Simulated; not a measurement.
## P under a change: Al on a P site

Base system: a 32-atom supercell of P in the black-P type structure (space group Cmce, No. 64; a = 3.350 Å, b = 9.898 Å, c = 3.827 Å; layered, stacked along the Cartesian y axis) at its relaxed geometry. At this level of theory the relaxation shortens c from 4.376 Å to 3.827 Å and the bands overlap, so the host is a compressed metal, unlike real black phosphorus, which is a semiconductor.

The change: one P atom is replaced by Al, atoms relaxed at fixed cell, starting from a slightly rattled geometry.

Calculations: plane-wave PAW DFT at the PBEsol-D3(BJ) level (unnamed code 420 eV), no spin-orbit coupling. Γ-centred 4×5×5 mesh, Fermi–Dirac width 0.05 eV.

```csv
quantity,base,changed,shift
pressure,0.0 GPa,-0.1 GPa,-0.1 GPa
shift of the substituted atom off its lattice site,–,0.19 Å,–
```

In so small a cell the defect repeats every 8 to 10 Å: this is an ordered compound, not a dilute defect. The final runs are not spin-polarised. The defect cell is not spin-polarised.
